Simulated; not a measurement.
# Response to strain in Cs2AgBiBr6

Start from Cs2AgBiBr6 (space group Fm-3m, No. 225; a = 11.477 Å). Axes: x, y, z lie along the cube axes.

Strains are applied to the cell and any free atomic positions relax; under biaxial strain the out-of-plane vector relaxes too.

All numbers come from PBE (plane waves to 420 eV, PAW, spin-orbit coupling left out).

Candidates:
(a) biaxial strain −0.96 %, plane normal [110], relaxed out of plane
(b) strain tensor (xx, yy, zz, yz, xz, xy) = (+1.71, +0.72, −1.30, −0.90, −0.90, +0.93) %
(c) isotropic strain −3.34 %
(d) biaxial strain −4.07 %, plane normal [001], relaxed out of plane

For the base:

| Quantity | Value |
|---|---|
| Band gap | 1.32 eV |

**Question.** Order them by band gap, highest first.

**Answer.** (a) biaxial strain −0.96 %, plane normal [110], relaxed out of plane (1.25 eV), (b) strain tensor (xx, yy, zz, yz, xz, xy) = (+1.71, +0.72, −1.30, −0.90, −0.90, +0.93) % (1.23 eV), (c) isotropic strain −3.34 % (1.15 eV), (d) biaxial strain −4.07 %, plane normal [001], relaxed out of plane (1.04 eV)

With Bi present, leaving out spin-orbit coupling can change the band edges. Stability against distortions was not tested.

The program is an electronic-structure code.
